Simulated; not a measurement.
# As, stacking variants

Base system: As in the A7 type structure (space group R-3m, No. 166; a = 3.7611 Å, c = 10.7335 Å (hexagonal axes); layered).

Each stacking is fully relaxed; shifts [u, v] are in units of the layer's in-plane vectors (at 120° in hexagonal layers), while a₁, a₂ are such vectors taken at 60°.

Levels (PAW): r2SCAN+rVV10 (500 eV, no spin-orbit coupling); HSE06 (420 eV, no spin-orbit coupling); HSE06+SOC (420 eV, spin-orbit coupling included).

Band gaps by level, all at the geometries relaxed with r2SCAN+rVV10:

```tsv
case	r2SCAN+rVV10	HSE06	HSE06+SOC
base	zero	–	–
one layer a cell, next layer shifted by (a₁+a₂)/3, start R-3m	0.93 eV	1.32 eV	1.29 eV
two layers a cell, second turned by 180° and shifted by 2(a₁+a₂)/3, start P6_3/mmc	0.99 eV	1.37 eV	1.34 eV
two layers a cell, second shifted by (a₁+a₂)/3, start P-3m1	0.33 eV	0.65 eV	0.63 eV
```

Single points use the geometry relaxed with r2SCAN+rVV10. The hybrid gap comes from the SCF mesh plus the semilocal run's edge points and a few special points and is an upper bound. Differences between runs with and without spin-orbit coupling are approximate. Stability against distortions was not tested. No dispersion term is included in some or all runs, though the crystal is layered or molecular.
